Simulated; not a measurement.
Consider a 32-atom cell of (Pb,Sn)(Se,Te) started in the rock salt structure, site fractions Pb 0.375, Sn 0.625, Se 0.625, Te 0.375, short-range order -0.07 among the nearest mixed sites of the first mixed sublattice (0 is random, a negative value favours unlike neighbours), space group P1 at the end. Its start:

```xyz
32
Lattice="-6.2433 6.2420 6.2416 6.2440 -6.2415 6.2417 6.2433 6.2415 -6.2411" Properties=species:S:1:pos:R:3 pbc="T T T"
Pb     6.1313     3.0007    -3.1428
Pb     6.1028     0.0909     0.0024
Sn     6.3460    -3.1317     3.2343
Pb     2.9931     6.1020    -2.9765
Sn     0.1293     0.0059    -0.1341
Sn     3.1055     3.1187    -0.1061
Sn     3.2476     0.0001     3.1242
Pb     6.2176     3.1427     3.1425
Pb     3.1402    -2.9768     6.2107
Sn    -0.0011     6.2433     0.0028
Pb     0.0266     3.2495     2.9952
Sn     3.1320     6.2452     2.9818
Sn    -0.0033    -0.1019     6.3767
Sn     3.2457     2.9834     6.3581
Sn    -3.1406     6.3728     3.1180
Sn    -3.2535     3.1210     6.2679
Se     3.1377     0.0531     6.2479
Te    -3.1471     3.1984     3.1831
Se     3.1069     6.2382     0.0542
Te     0.0053     3.0664     6.3276
Te     3.1483     3.1179     3.0875
Se     0.0066     0.0342     9.3616
Se     0.0019     9.3450     0.0005
Se     3.0847     0.0065    -0.0047
Se    -0.0051     6.2615     3.0658
Te     3.1701    -3.1238     3.0510
Te     9.4136    -0.0511    -0.0524
Se     0.0621     3.1352    -0.0549
Se     3.0918     3.0629    -3.1112
Te     0.0569    -0.0331     3.1215
Se     6.1838     3.1566    -0.0010
Se     6.1908    -0.0299     3.1752
```

The mixing enthalpy is taken against the end members in the rock salt type (which need not be the stable form of SnSe), relaxed in the same cell and mesh, weighted by the products of the site fractions, with SnSe and SnTe held in the symmetric form, which may not be a minimum.

Level of theory: PBE (plane waves to 420 eV, PAW). No spin–orbit coupling; with elements this heavy it can move edges by tenths of an eV. Its k-point mesh 3×3×3, Fermi–Dirac width 0.01 eV.

```
end member  weight  volume per atom (Å³)
----------  ------  --------------------
PbSe         0.234                 30.14
PbTe         0.141                 35.52
SnSe         0.391                 27.82
SnTe         0.234                 32.92
```

Question: Predict the alloy's volume, bond lengths, mixing enthalpy and gap.

Answer: The volume per atom is 30.74 Å³ and the Se–Sn bonds (within 1.22 times the sum of covalent radii) is 3.087 Å on average, from 2.998 to 3.150 (38); the longest Se–Sn contacts fall outside this limit and are left out of the mean and range. The Pb–Se bonds (within 1.22 times the sum of covalent radii) is 3.121 Å on average, from 3.049 to 3.188 (20) and the Sn–Te bonds (within 1.22 times the sum of covalent radii) is 3.171 Å on average, from 3.094 to 3.230 (20). The Pb–Te bonds (within 1.22 times the sum of covalent radii) is 3.211 Å on average, from 3.131 to 3.269 (16). The mixing enthalpy per site of the first mixed sublattice is 45 meV. The departure of the mean lattice parameter from Vegard's line comes out as +0.2 %. The PBE gap over the mesh and listed points off it is 0.09 eV.
